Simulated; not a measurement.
ZnO, response to strain

Consider ZnO in the wurtzite structure (space group P6_3mc, No. 186; a = 3.235 Å, c = 5.211 Å). Axes: x lies along a and z along c of the hexagonal cell.

Strains are applied to the cell and any free atomic positions relax; under biaxial strain the out-of-plane vector relaxes too; under stress the whole cell relaxes.

Level of theory: r2SCAN, spin-orbit coupling left out.

Notes on the quantities. pressure: mean of the normal stresses, compression positive.

```csv
variant,volume per atom,pressure,electron mass
base,11.81 Å³,0.00 GPa,0.19 mₑ (at Γ)
"biaxial strain +0.51 %, plane normal [001], relaxed out of plane",11.87 Å³,-0.75 GPa,0.19 mₑ (at Γ)
"biaxial strain +2.06 %, plane normal [001], relaxed out of plane",12.03 Å³,-2.92 GPa,"0.19 mₑ out of plane, 0.18 mₑ in plane (at Γ)"
"biaxial strain +2.49 %, plane normal [001], relaxed out of plane",12.07 Å³,-3.49 GPa,"0.20 mₑ out of plane, 0.18 mₑ in plane (at Γ)"
isotropic strain −5.03 %,10.12 Å³,32.64 GPa,0.22 mₑ (at Γ)
isotropic strain −4.77 %,10.20 Å³,30.36 GPa,0.22 mₑ (at Γ)
isotropic strain −0.75 %,11.55 Å³,3.56 GPa,0.19 mₑ (at Γ)
isotropic strain +0.15 %,11.86 Å³,-0.67 GPa,0.19 mₑ (at Γ)
uniaxial strain ε_xx = +4.45 %,12.33 Å³,-6.13 GPa,0.18 mₑ (at Γ)
"uniaxial stress, 5 GPa tension along x",11.91 Å³,–,0.19 mₑ (at Γ)
```

The levels and masses belong to the bands next to the band gap. Effective masses come from finite differences of ±0.01 Å⁻¹. Stability under load was not tested beyond the relaxation.
